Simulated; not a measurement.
Starting structure for Cl on the 1x1 (101) (indexed on the two-atom tetragonal cell) surface of TiAl (cut with top plane Al + Ti), one in a 2x1 cell, started at the site 'bridge Ti-Ti (span 2.8 Å)'.

```yaml
crystal:
  lattice:
    - [5.65099, 0.00000, 0.00000]
    - [0.00000, 4.95231, 0.00000]
    - [0.00000, 0.00000, 26.00000]
  atoms:
    - { symbol: Al, position: [0.00000, 0.66085, 0.36361] }
    - { symbol: Al, position: [0.50000, 0.66085, 0.36361] }
    - { symbol: Ti, position: [0.25000, 0.16285, 0.36891] }
    - { symbol: Ti, position: [0.75000, 0.16285, 0.36891] }
    - { symbol: Al, position: [0.00000, 0.34787, 0.45491] }
    - { symbol: Al, position: [0.50000, 0.34787, 0.45491] }
    - { symbol: Ti, position: [0.25000, 0.84801, 0.45596] }
    - { symbol: Ti, position: [0.75000, 0.84801, 0.45596] }
    - { symbol: Al, position: [0.00000, 0.02454, 0.54509] }
    - { symbol: Al, position: [0.50000, 0.02454, 0.54509] }
    - { symbol: Ti, position: [0.25000, 0.52440, 0.54404] }
    - { symbol: Ti, position: [0.75000, 0.52440, 0.54404] }
    - { symbol: Al, position: [0.00000, 0.71156, 0.63639] }
    - { symbol: Al, position: [0.50000, 0.71156, 0.63639] }
    - { symbol: Ti, position: [0.25000, 0.20957, 0.63109] }
    - { symbol: Ti, position: [0.75000, 0.20957, 0.63109] }
    - { symbol: Cl, position: [0.00000, 0.20957, 0.71947] }
```

These are PBE (plane waves to 420 eV, PAW) values and carry that method's errors.

Model: 17-atom slab, 7.1 Å thick at the start under the adsorbate (thin: gaps and levels are the slab's own), 5x6x1 mesh, Fermi-Dirac 0.1 eV, dipole correction, 8 atoms held, the rest relaxed; symmetry of the start imposed; no spin, no spin-orbit, no U, no dispersion correction. Held atoms (counted from 1): 1, 2, 3, 4, 5, 6, 7, 8.

**Question.** Which atoms move most when this structure relaxes, how far, and what energy is gained?

**Answer.** the energy falls by 0.52 eV. At the end it is bonded to Al + 2 Ti. In PBE it is, or lies within 0.03 eV of, the lowest of the starts that converged. Moves over a fifth of the largest (Å, atoms counted from 1):

| atom | Δx | Δy | Δz |
|---|---|---|---|
| Cl17 | 0.00 | 0.78 | -0.40 |

Path of the relaxation:

```json
[
 {"step": "1", "E − E_final (eV)": "0.517", "largest force component (eV/Å)": "1.359"},
 {"step": "2", "E − E_final (eV)": "0.119", "largest force component (eV/Å)": "0.399"},
 {"step": "3", "E − E_final (eV)": "0.087", "largest force component (eV/Å)": "0.148"},
 {"step": "4", "E − E_final (eV)": "0.065", "largest force component (eV/Å)": "0.106"},
 {"step": "5", "E − E_final (eV)": "0.028", "largest force component (eV/Å)": "0.140"},
 {"step": "6", "E − E_final (eV)": "0.001", "largest force component (eV/Å)": "0.056"},
 {"step": "7", "E − E_final (eV)": "0.000", "largest force component (eV/Å)": "0.033"},
 {"step": "8", "E − E_final (eV)": "0.000", "largest force component (eV/Å)": "0.013"}
]
```
